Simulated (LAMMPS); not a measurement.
System: a melt of Cu (fcc) with 75 % of Cu sites Ni, 2048 atoms, cooled from 2290 K to 300 K at 1e+14 K/s, at zero pressure.

Method: classical MD, pair style eam, the elements' _smf7.eam files (smf7), run in LAMMPS.

**Question.** What does the simulation give for the glass transition from the energy curve (two-line fit), the coordination number of Ni by Cu, the first peak of g(r), Ni-Ni, the mean frequency of the velocity spectrum?

**Answer.** glass transition from the energy curve (two-line fit): about 1050 K; coordination number of Ni by Cu: 3.06 (counted to 3.34 Å); first peak of g(r), Ni-Ni: 2.46 Å, height 5.5; mean frequency of the velocity spectrum: 5.7 THz.
